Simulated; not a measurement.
## Zinc-blende LiCl (model structure): properties by level of theory

```tsv
level (code)	equilibrium lattice constant a (Å)	formation enthalpy (eV/atom)
LDA	5.324	[?]
PBE	[?]	[?]
r²SCAN	5.467	[?]
HSE06	[?]	[?]
```

Complete the blanks.


- LDA, formation enthalpy (eV/atom): -1.998
- PBE, equilibrium lattice constant a (Å): 5.515
- PBE, formation enthalpy (eV/atom): -1.873
- r²SCAN, formation enthalpy (eV/atom): -2.065
- HSE06, equilibrium lattice constant a (Å): 5.480
- HSE06, formation enthalpy (eV/atom): -1.963

Caveats: hybrids on metals are sensitive to the k mesh and can open a false gap (HSE06). The program's density-functional and Hartree–Fock values are scalar-relativistic unless marked +SOC, with PAW data made under PBE.

Static lattice: no zero-point or thermal effects.

A model structure was made by putting elements into a prototype or built by hand; it is no filed structure, need not be a known phase, and can be a saddle point held by its symmetry.
